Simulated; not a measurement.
Start from V₂O₃ in the corundum structure (space group R-3c, No. 167; a = 4.775 Å, c = 14.229 Å (hexagonal axes); ferromagnetic).

Structures relaxed with PBEsol, no spin-orbit coupling.

Base:

Simulated powder pattern, Cu Kα1, λ = 1.54056 Å (kinematic, ideal powder, no thermal factors, no anomalous dispersion; the 14 strongest lines at most, above 2 %, up to 2θ = 90°):

| 2θ (°) | I/Imax (%) | hkl |
|---|---|---|
| 24.89 | 71 | (012) |
| 33.19 | 63 | (104) |
| 37.65 | 65 | (110) |
| 37.91 | 8.6 | (006) |
| 42.35 | 27 | (113) |
| 45.66 | 10 | (202) |
| 51.05 | 19 | (024) |
| 54.50 | 100 | (116) |
| 60.61 | 8.8 | (122) |
| 65.14 | 16 | (214) |
| 67.96 | 33 | (300) |
| 69.85 | 10 | (1 0 10) |
| 80.38 | 6.5 | (220) |
| 80.54 | 6.9 | (306) |

It is then changed as follows: cell and atoms relaxed at a pressure of 3 GPa.

Where do the lines fall after the change?


Simulated powder pattern, Cu Kα1, λ = 1.54056 Å (kinematic, ideal powder, no thermal factors, no anomalous dispersion; the 14 strongest lines at most, above 2 %, up to 2θ = 90°):

```json
[
 {"2θ (°)": "24.99", "d (Å)": "3.560", "I/Imax (%)": "71", "hkl": "(012)"},
 {"2θ (°)": "33.31", "d (Å)": "2.688", "I/Imax (%)": "63", "hkl": "(104)"},
 {"2θ (°)": "37.83", "d (Å)": "2.376", "I/Imax (%)": "65", "hkl": "(110)"},
 {"2θ (°)": "38.00", "d (Å)": "2.366", "I/Imax (%)": "8.7", "hkl": "(006)"},
 {"2θ (°)": "42.54", "d (Å)": "2.123", "I/Imax (%)": "27", "hkl": "(113)"},
 {"2θ (°)": "45.88", "d (Å)": "1.976", "I/Imax (%)": "10", "hkl": "(202)"},
 {"2θ (°)": "51.28", "d (Å)": "1.780", "I/Imax (%)": "19", "hkl": "(024)"},
 {"2θ (°)": "54.70", "d (Å)": "1.677", "I/Imax (%)": "100", "hkl": "(116)"},
 {"2θ (°)": "60.92", "d (Å)": "1.519", "I/Imax (%)": "8.8", "hkl": "(122)"},
 {"2θ (°)": "65.46", "d (Å)": "1.425", "I/Imax (%)": "16", "hkl": "(214)"},
 {"2θ (°)": "68.32", "d (Å)": "1.372", "I/Imax (%)": "33", "hkl": "(300)"},
 {"2θ (°)": "70.05", "d (Å)": "1.342", "I/Imax (%)": "9.9", "hkl": "(1 0 10)"},
 {"2θ (°)": "80.84", "d (Å)": "1.188", "I/Imax (%)": "6.5", "hkl": "(220)"},
 {"2θ (°)": "80.94", "d (Å)": "1.187", "I/Imax (%)": "6.9", "hkl": "(036)"}
]
```

The indices refer to the base's conventional cell; one index is shown for lines that coincide.

The magnetic state is the one reached from the starting moments; the real material's order can differ, and small cells can't hold many antiferromagnetic ones. Load acts through the strain it causes; cell and atoms are relaxed under it. No phonon test of stability was made. No Hubbard U is applied, and correlation can decide whether such a compound is a metal. The base started in P-1 and relaxed to R-3c at this level.
